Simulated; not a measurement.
Consider this model of molten IGZO (In6Ga12Zn6O33). The frame is taken from the liquid, at a set temperature of 2300 K (mean kinetic temperature of the stretch 2483 K), run with the CHGNet potential and a short-range wall. O atoms were pushed apart under 1.9 Å during the dynamics, to hinder bonds among them. The volume is set by the preparation, not predicted. It is a model cell: composition and starting density were chosen by hand, and all elements were melted together. Levels lie close to the Fermi energy in this frame, and no moments were tried. The stretch lasted under a few ps.

```
CELL_PARAMETERS angstrom
      8.98775     0.00000     0.00000
      0.00000     8.98775     0.00000
      0.00000     0.00000     8.98775
ATOMIC_POSITIONS crystal
  In 0.50270 0.18681 0.95242
  In 0.49349 0.89336 0.71556
  In 0.59406 0.35369 0.61524
  In 0.73051 0.80713 0.39583
  In 0.15553 0.04118 0.23757
  In 0.48250 0.80863 0.09258
  Ga 0.14258 0.89508 0.60020
  Ga 0.10806 0.72414 0.25235
  Ga 0.55776 0.16607 0.29023
  Ga 0.60530 0.47821 0.08656
  Ga 0.05987 0.16911 0.79701
  Ga 0.23158 0.42853 0.01898
  Ga 0.80228 0.47560 0.34886
  Ga 0.38461 0.74732 0.39847
  Ga 0.77566 0.66841 0.74058
  Ga 0.44992 0.56872 0.81869
  Ga 0.27073 0.38155 0.34389
  Ga 0.89196 0.94225 0.98870
  Zn 0.00770 0.20252 0.50679
  Zn 0.86278 0.39468 0.89890
  Zn 0.13567 0.65260 0.86284
  Zn 0.06718 0.55456 0.58369
  Zn 0.77787 0.04680 0.70683
  Zn 0.30933 0.26693 0.60955
  O  0.89314 0.24451 0.72476
  O  0.82014 0.30172 0.42269
  O  0.71745 0.91178 0.07022
  O  0.45472 0.92687 0.47750
  O  0.27411 0.56825 0.27911
  O  0.13930 0.38267 0.49416
  O  0.47194 0.03814 0.13261
  O  0.02807 0.01896 0.43237
  O  0.43475 0.28152 0.43709
  O  0.13041 0.62142 0.06832
  O  0.71845 0.04333 0.40450
  O  0.55638 0.66353 0.29954
  O  0.22949 0.26107 0.18894
  O  0.60261 0.29376 0.17288
  O  0.27314 0.83681 0.24601
  O  0.57127 0.14481 0.73593
  O  0.71239 0.53142 0.53465
  O  0.01319 0.10616 0.99267
  O  0.19205 0.12045 0.66101
  O  0.07620 0.37094 0.89681
  O  0.01088 0.89983 0.18118
  O  0.43678 0.50898 0.01089
  O  0.95690 0.68465 0.40073
  O  0.35010 0.76876 0.83391
  O  0.31729 0.27981 0.86431
  O  0.77948 0.51140 0.15271
  O  0.62996 0.39264 0.86442
  O  0.95454 0.60923 0.77012
  O  0.22338 0.72542 0.54287
  O  0.74912 0.84055 0.65385
  O  0.64119 0.64658 0.88624
  O  0.98415 0.94102 0.76248
  O  0.38627 0.46568 0.66963
```

Level of theory: PBE, scalar-relativistic without spin-orbit coupling (plane waves to 420 eV, PAW). Sampling: the zone centre alone; Fermi-Dirac width 0.1 eV; no spin polarisation. One k-point is coarse where levels lie close to the Fermi energy, as here: forces can move by some tenths of an eV/Å on a denser mesh.

**Question.** What static pressure (without the ions' kinetic part) does the frame have on this sampling and cutoff?

**Answer.** 8.82 GPa

**Question.** Give the DFT forces beside those of the CHGNet potential, and the mean absolute difference of the components.

**Answer.** 
```json
[
 {"atom": "In1", "Fx": "0.33", "Fy": "0.42", "Fz": "1.01", "Fx CHGNet": "0.11", "Fy CHGNet": "0.76", "Fz CHGNet": "1.01"},
 {"atom": "In2", "Fx": "1.13", "Fy": "1.90", "Fz": "-2.31", "Fx CHGNet": "0.86", "Fy CHGNet": "1.59", "Fz CHGNet": "-2.32"},
 {"atom": "In3", "Fx": "1.64", "Fy": "-0.43", "Fz": "-0.03", "Fx CHGNet": "1.63", "Fy CHGNet": "-0.43", "Fz CHGNet": "-0.03"},
 {"atom": "In4", "Fx": "1.03", "Fy": "1.07", "Fz": "-0.18", "Fx CHGNet": "0.72", "Fy CHGNet": "1.47", "Fz CHGNet": "-0.14"},
 {"atom": "In5", "Fx": "1.85", "Fy": "3.69", "Fz": "-0.89", "Fx CHGNet": "1.39", "Fy CHGNet": "3.52", "Fz CHGNet": "-0.80"},
 {"atom": "In6", "Fx": "0.95", "Fy": "0.16", "Fz": "-0.17", "Fx CHGNet": "1.16", "Fy CHGNet": "0.42", "Fz CHGNet": "0.21"},
 {"atom": "Ga7", "Fx": "-2.71", "Fy": "3.64", "Fz": "0.26", "Fx CHGNet": "-2.63", "Fy CHGNet": "3.54", "Fz CHGNet": "0.00"},
 {"atom": "Ga8", "Fx": "-2.24", "Fy": "-2.30", "Fz": "-0.89", "Fx CHGNet": "-1.97", "Fy CHGNet": "-1.78", "Fz CHGNet": "-0.81"},
 {"atom": "Ga9", "Fx": "-0.32", "Fy": "-6.35", "Fz": "5.20", "Fx CHGNet": "0.38", "Fy CHGNet": "-5.51", "Fz CHGNet": "4.46"},
 {"atom": "Ga10", "Fx": "1.69", "Fy": "-0.50", "Fz": "0.15", "Fx CHGNet": "1.69", "Fy CHGNet": "-0.44", "Fz CHGNet": "-0.12"},
 {"atom": "Ga11", "Fx": "0.94", "Fy": "-0.41", "Fz": "4.63", "Fx CHGNet": "0.98", "Fy CHGNet": "-0.08", "Fz CHGNet": "4.44"},
 {"atom": "Ga12", "Fx": "-0.44", "Fy": "-1.82", "Fz": "1.25", "Fx CHGNet": "-0.03", "Fy CHGNet": "-1.41", "Fz CHGNet": "1.18"},
 {"atom": "Ga13", "Fx": "0.58", "Fy": "2.29", "Fz": "-0.45", "Fx CHGNet": "0.86", "Fy CHGNet": "1.27", "Fz CHGNet": "-0.21"},
 {"atom": "Ga14", "Fx": "-0.29", "Fy": "-1.35", "Fz": "0.01", "Fx CHGNet": "-0.41", "Fy CHGNet": "-0.87", "Fz CHGNet": "0.08"},
 {"atom": "Ga15", "Fx": "-1.52", "Fy": "-0.89", "Fz": "-0.91", "Fx CHGNet": "-1.88", "Fy CHGNet": "-0.82", "Fz CHGNet": "-0.83"},
 {"atom": "Ga16", "Fx": "1.54", "Fy": "1.25", "Fz": "0.80", "Fx CHGNet": "1.43", "Fy CHGNet": "0.76", "Fz CHGNet": "0.46"},
 {"atom": "Ga17", "Fx": "0.86", "Fy": "0.75", "Fz": "-0.67", "Fx CHGNet": "0.84", "Fy CHGNet": "0.74", "Fz CHGNet": "-0.64"},
 {"atom": "Ga18", "Fx": "2.13", "Fy": "0.24", "Fz": "1.39", "Fx CHGNet": "2.03", "Fy CHGNet": "0.42", "Fz CHGNet": "1.64"},
 {"atom": "Zn19", "Fx": "-1.97", "Fy": "2.19", "Fz": "-0.16", "Fx CHGNet": "-1.97", "Fy CHGNet": "2.11", "Fz CHGNet": "-0.06"},
 {"atom": "Zn20", "Fx": "-0.32", "Fy": "-0.09", "Fz": "-0.07", "Fx CHGNet": "-0.31", "Fy CHGNet": "-0.27", "Fz CHGNet": "-0.19"},
 {"atom": "Zn21", "Fx": "-0.04", "Fy": "1.34", "Fz": "0.46", "Fx CHGNet": "0.11", "Fy CHGNet": "1.15", "Fz CHGNet": "0.66"},
 {"atom": "Zn22", "Fx": "-0.42", "Fy": "0.97", "Fz": "-0.67", "Fx CHGNet": "-0.46", "Fy CHGNet": "1.07", "Fz CHGNet": "-0.55"},
 {"atom": "Zn23", "Fx": "0.63", "Fy": "1.14", "Fz": "-0.78", "Fx CHGNet": "0.89", "Fy CHGNet": "1.29", "Fz CHGNet": "-0.87"},
 {"atom": "Zn24", "Fx": "0.73", "Fy": "1.34", "Fz": "1.39", "Fx CHGNet": "0.76", "Fy CHGNet": "1.67", "Fz CHGNet": "1.63"},
 {"atom": "O25", "Fx": "-2.39", "Fy": "-0.30", "Fz": "-1.69", "Fx CHGNet": "-2.49", "Fy CHGNet": "-0.29", "Fz CHGNet": "-1.79"},
 {"atom": "O26", "Fx": "0.62", "Fy": "-2.67", "Fz": "0.91", "Fx CHGNet": "0.25", "Fy CHGNet": "-2.09", "Fz CHGNet": "0.61"},
 {"atom": "O27", "Fx": "-1.17", "Fy": "-0.77", "Fz": "-0.59", "Fx CHGNet": "-1.49", "Fy CHGNet": "-0.89", "Fz CHGNet": "-0.54"},
 {"atom": "O28", "Fx": "0.18", "Fy": "-0.69", "Fz": "1.50", "Fx CHGNet": "0.21", "Fy CHGNet": "-0.94", "Fz CHGNet": "1.42"},
 {"atom": "O29", "Fx": "0.66", "Fy": "0.48", "Fz": "1.49", "Fx CHGNet": "0.69", "Fy CHGNet": "0.56", "Fz CHGNet": "1.49"},
 {"atom": "O30", "Fx": "-1.24", "Fy": "-0.80", "Fz": "1.12", "Fx CHGNet": "-1.08", "Fy CHGNet": "-1.06", "Fz CHGNet": "1.02"},
 {"atom": "O31", "Fx": "-1.02", "Fy": "0.34", "Fz": "0.24", "Fx CHGNet": "-0.88", "Fy CHGNet": "0.34", "Fz CHGNet": "0.34"},
 {"atom": "O32", "Fx": "1.52", "Fy": "-2.17", "Fz": "1.17", "Fx CHGNet": "1.75", "Fy CHGNet": "-2.31", "Fz CHGNet": "1.37"},
 {"atom": "O33", "Fx": "1.21", "Fy": "-0.71", "Fz": "-0.87", "Fx CHGNet": "1.12", "Fy CHGNet": "-0.57", "Fz CHGNet": "-1.11"},
 {"atom": "O34", "Fx": "-0.16", "Fy": "-0.88", "Fz": "-1.50", "Fx CHGNet": "0.00", "Fy CHGNet": "-1.04", "Fz CHGNet": "-1.78"},
 {"atom": "O35", "Fx": "-1.46", "Fy": "0.23", "Fz": "-0.49", "Fx CHGNet": "-1.39", "Fy CHGNet": "0.08", "Fz CHGNet": "-0.56"},
 {"atom": "O36", "Fx": "0.18", "Fy": "1.64", "Fz": "-0.50", "Fx CHGNet": "0.09", "Fy CHGNet": "1.53", "Fz CHGNet": "-0.48"},
 {"atom": "O37", "Fx": "-0.15", "Fy": "0.00", "Fz": "-0.82", "Fx CHGNet": "-0.05", "Fy CHGNet": "0.04", "Fz CHGNet": "-0.90"},
 {"atom": "O38", "Fx": "0.84", "Fy": "3.49", "Fz": "-4.50", "Fx CHGNet": "0.22", "Fy CHGNet": "2.38", "Fz CHGNet": "-3.58"},
 {"atom": "O39", "Fx": "2.51", "Fy": "1.60", "Fz": "-0.39", "Fx CHGNet": "2.71", "Fy CHGNet": "1.28", "Fz CHGNet": "-0.43"},
 {"atom": "O40", "Fx": "0.41", "Fy": "-2.65", "Fz": "-1.02", "Fx CHGNet": "0.48", "Fy CHGNet": "-2.56", "Fz CHGNet": "-1.36"},
 {"atom": "O41", "Fx": "-0.04", "Fy": "1.98", "Fz": "1.33", "Fx CHGNet": "-0.03", "Fy CHGNet": "2.62", "Fz CHGNet": "1.27"},
 {"atom": "O42", "Fx": "0.00", "Fy": "0.43", "Fz": "0.04", "Fx CHGNet": "0.01", "Fy CHGNet": "0.01", "Fz CHGNet": "0.57"},
 {"atom": "O43", "Fx": "0.16", "Fy": "-4.01", "Fz": "-0.97", "Fx CHGNet": "-0.05", "Fy CHGNet": "-4.20", "Fz CHGNet": "-1.17"},
 {"atom": "O44", "Fx": "-0.99", "Fy": "0.98", "Fz": "-0.02", "Fx CHGNet": "-0.90", "Fy CHGNet": "1.06", "Fz CHGNet": "0.01"},
 {"atom": "O45", "Fx": "-3.28", "Fy": "-3.18", "Fz": "-2.32", "Fx CHGNet": "-2.88", "Fy CHGNet": "-3.45", "Fz CHGNet": "-2.30"},
 {"atom": "O46", "Fx": "-5.53", "Fy": "1.39", "Fz": "0.82", "Fx CHGNet": "-5.42", "Fy CHGNet": "1.27", "Fz CHGNet": "0.80"},
 {"atom": "O47", "Fx": "-0.95", "Fy": "-1.25", "Fz": "-0.06", "Fx CHGNet": "-1.28", "Fy CHGNet": "-1.42", "Fz CHGNet": "0.10"},
 {"atom": "O48", "Fx": "-0.71", "Fy": "-0.95", "Fz": "1.35", "Fx CHGNet": "-0.86", "Fy CHGNet": "-1.22", "Fz CHGNet": "1.25"},
 {"atom": "O49", "Fx": "0.15", "Fy": "-0.24", "Fz": "1.12", "Fx CHGNet": "0.12", "Fy CHGNet": "-0.40", "Fz CHGNet": "1.19"},
 {"atom": "O50", "Fx": "3.32", "Fy": "1.33", "Fz": "0.22", "Fx CHGNet": "3.01", "Fy CHGNet": "1.41", "Fz CHGNet": "0.35"},
 {"atom": "O51", "Fx": "2.03", "Fy": "-1.68", "Fz": "0.32", "Fx CHGNet": "1.97", "Fy CHGNet": "-1.57", "Fz CHGNet": "0.27"},
 {"atom": "O52", "Fx": "2.03", "Fy": "-1.32", "Fz": "-0.74", "Fx CHGNet": "1.82", "Fy CHGNet": "-0.95", "Fz CHGNet": "-1.05"},
 {"atom": "O53", "Fx": "0.17", "Fy": "-0.72", "Fz": "0.43", "Fx CHGNet": "0.05", "Fy CHGNet": "-0.52", "Fz CHGNet": "0.57"},
 {"atom": "O54", "Fx": "-2.54", "Fy": "1.24", "Fz": "-1.80", "Fx CHGNet": "-2.41", "Fy CHGNet": "1.03", "Fz CHGNet": "-1.67"},
 {"atom": "O55", "Fx": "-1.11", "Fy": "1.91", "Fz": "-0.10", "Fx CHGNet": "-0.81", "Fy CHGNet": "1.97", "Fz CHGNet": "0.11"},
 {"atom": "O56", "Fx": "0.93", "Fy": "-0.67", "Fz": "-0.07", "Fx CHGNet": "0.97", "Fy CHGNet": "-0.79", "Fz CHGNet": "-0.30"},
 {"atom": "O57", "Fx": "0.07", "Fy": "0.38", "Fz": "-1.97", "Fx CHGNet": "0.36", "Fy CHGNet": "0.54", "Fz CHGNet": "-1.90"}
]
```
(forces in eV/Å)
Mean absolute difference 0.197 eV/Å against an r.m.s. DFT component of 1.62 eV/Å.
